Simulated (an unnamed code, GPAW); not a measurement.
A GPAW input for a self-consistent single point of NaLu₃ (Fm-3m, 4 atoms in the cell) (DFT LDA (Perdew-Wang 92), plane waves, GPAW PAW datasets LDA (gpaw-data 1.0.1)):

```python
from ase import Atoms
from ase.units import GPa
from gpaw import GPAW

atoms = Atoms(['Na', 'Lu', 'Lu', 'Lu'],
              cell=[[0.000000, 3.884445, 3.884445],
                    [3.884445, 0.000000, 3.884445],
                    [3.884445, 3.884445, 0.000000]],
              scaled_positions=[[0.000000, 0.000000, 0.000000],
                                [0.250000, 0.250000, 0.250000],
                                [0.750000, 0.750000, 0.750000],
                                [0.500000, 0.500000, 0.500000]],
              pbc=True)

calc = GPAW(mode={'name': 'pw', 'ecut': 850},
            xc='LDA',
            kpts={'size': (8, 8, 8), 'gamma': True},
            occupations={'name': 'methfessel-paxton', 'width': 0.1, 'order': 0},
            nbands=-8,
            convergence={'density': 1e-05},
            symmetry={'symmorphic': False, 'tolerance': 0.0005},
            maxiter=100,
            txt='-')

atoms.calc = calc

energy = atoms.get_potential_energy()
print('Energy (eV):', round(energy, 6))
forces = atoms.get_forces()
print('Forces (eV/Ang):')
print(forces.round(5))
stress = atoms.get_stress()
print('Stress (GPa, Voigt):', (stress / GPa).round(4))
```

Translate this input to the unnamed code.

One input that does it (others would too):

Unnamed-code input:
```yaml
crystal:
  lattice:
    - [0.000000, 3.884445, 3.884445]
    - [3.884445, 0.000000, 3.884445]
    - [3.884445, 3.884445, 0.000000]
  atoms:
    - { symbol: Na, position: [0.000000, 0.000000, 0.000000] }
    - { symbol: Lu, position: [0.250000, 0.250000, 0.250000] }
    - { symbol: Lu, position: [0.750000, 0.750000, 0.750000] }
    - { symbol: Lu, position: [0.500000, 0.500000, 0.500000] }
basis:
  ecutwfc: 420.0
kpoints:
  mp_grid: { grid: [8, 8, 8] }
hamiltonian:
  xc: lda
  pseudopotentials: { paw: { folder: ./paw }, kind: paw }
scf:
  occupations: { method: gaussian, width: 0.1 }
output:
  forces: true
  eigenvalues: true
  stress: true
```

Basis settings and potentials, where a program has them, do not carry over. This input uses DFT, LDA (PW92), plane waves, PAW files made with PBE. LDA parametrisations can differ slightly between programs. Both were run: pressure -3.72 GPa in GPAW and -3.85 in the unnamed code. The unnamed code's pressure is the one without its finite-basis correction.

On the unnamed code: the starting cell comes from a database of computed structures (which also holds hypothetical and non-ambient phases and stackings), without a prior relaxation at this level. With a pressure of about -4 GPa the cell is away from its equilibrium volume at this level.

On GPAW: the starting cell comes from a database of computed structures (which also holds hypothetical and non-ambient phases and stackings), without a prior relaxation at this level. With a pressure of about -4 GPa the cell is away from its equilibrium volume at this level.
